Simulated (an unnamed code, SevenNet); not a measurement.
# Equilibrium lattice constant a of L1₂ (Cu3Au-type) Pt₃Co at several levels of theory

No measured value is used here.

```tsv
level (code)	value (Å)
SevenNet-0	3.890
LDA (unnamed code)	3.801
PBE (unnamed code)	(withheld)
PBE0 (unnamed code)	3.882
```

Some entries are withheld; supply them.


- PBE (unnamed code), value (Å): 3.885

Spin-polarised runs: LDA (parallel moments), PBE (parallel moments), PBE0 (parallel moments). Density-functional levels without +SOC have no spin–orbit coupling. Cutoffs and k meshes differ between the levels. The unnamed code's density-functional and Hartree–Fock values are scalar-relativistic unless marked +SOC, with PAW data made under PBE.

Machine-learned potentials (SevenNet-0) are trained on DFT data: a solid inside that data is no test of them.
